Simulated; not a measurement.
Given:

```xyz
5
Lattice="3.9901 0.0000 0.0000 0.0000 3.9901 0.0000 0.0000 0.0000 4.0199" Properties=species:S:1:pos:R:3 pbc="T T T"
Nb     1.9951     1.9951     1.7864
K      0.0000     0.0000     3.7395
O      1.9951     1.9951     3.6528
O      1.9951     0.0000     1.6535
O      0.0000     1.9951     1.6535
```

No spin polarisation.

Computed with r2SCAN, PAW, 500 eV (without spin-orbit coupling). Γ-centred 8×8×8 mesh, Fermi–Dirac width 0.05 eV.

What is the computed space group?

P4mm (No. 99).

What band gap does the calculation give?

1.98 eV.

What is the computed smallest direct gap?

2.83 eV.

What gap character does the calculation give?

Indirect, A → Γ.

Load acts through the strain it causes; cell and atoms are relaxed under it. Beyond what the load breaks, stability against distortions was not tested. The cell was made from KNbO₃ (space group P4mm, No. 99) by this change: uniaxial stress, 3 GPa compression along z. This is not the structure that KNbO3 has at room temperature and ambient pressure.
